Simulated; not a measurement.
## Step by step: formation energy of Cs3AuS (anti-perovskite, Pm-3m) from the elements

This concerns the formation energy of Cs3AuS (anti-perovskite, Pm-3m) from the elements. Reaction: S (Fddd) + Au (fcc) + 3 Cs (bcc) → Cs3AuS (anti-perovskite). Negative: the products are lower in energy. The value is per atom of the solid.

Cs3AuS (anti-perovskite, Pm-3m), 5 atoms in the cell; this is a cell whose start was taken from, or built on, an entry of a structure database, and that this text hasn't matched to a measured one. Conventional cell: a = 6.5755 Å, b = 6.5755 Å, c = 6.5755 Å, α = 90.00°, β = 90.00°, γ = 90.00°.

The program with PAW potentials; structures come from PBE+D3(BJ) relaxations, nuclei static, no net charge. The program runs with its default PAW set. Other levels take these structures. The lattices are those relaxed with PBE+D3(BJ), so at other levels the solids can be strained, which adds to the spread. Larger cells are relaxed from a start prepared with the learned potential CHGNet, on a coarser mesh till forces fall under 0.03 eV/Å, which some starts already meet. Spin-orbit coupling is left out.

Total energies of the cells in eV, at zero smearing width. They compare only within one column; the weights balance every element.

```json
[
 {"cell": "Cs3AuS (anti-perovskite)", "atoms": "5", "weight": "+32", "PBE+D3(BJ)": "-31067.61381", "LDA": "-30251.41967"},
 {"cell": "S (Fddd)", "atoms": "32", "weight": "−1", "PBE+D3(BJ)": "-28872.18943", "LDA": "-27823.41661"},
 {"cell": "Au (fcc)", "atoms": "1", "weight": "−32", "PBE+D3(BJ)": "-13149.97201", "LDA": "-12864.93899"},
 {"cell": "Cs (bcc)", "atoms": "1", "weight": "−96", "PBE+D3(BJ)": "-5670.85448", "LDA": "-5504.85290"}
]
```

PBE+D3(BJ): 32 × (-31067.61381) − (-28872.18943) − 32 × (-13149.97201) − 96 × (-5670.85448) = -90.318 eV; dividing by 160 atoms gives -0.56 eV/atom.

LDA: 32 × (-30251.41967) − (-27823.41661) − 32 × (-12864.93899) − 96 × (-5504.85290) = -78.087 eV; dividing by 160 atoms gives -0.49 eV/atom.

What follows from the PBE+D3(BJ) value: A formula unit of Cs3AuS has 5 atoms, so it forms with -0.5645 × 5 = -2.822 eV, or -272.3 kJ/mol at 96.485 kJ/mol per eV.
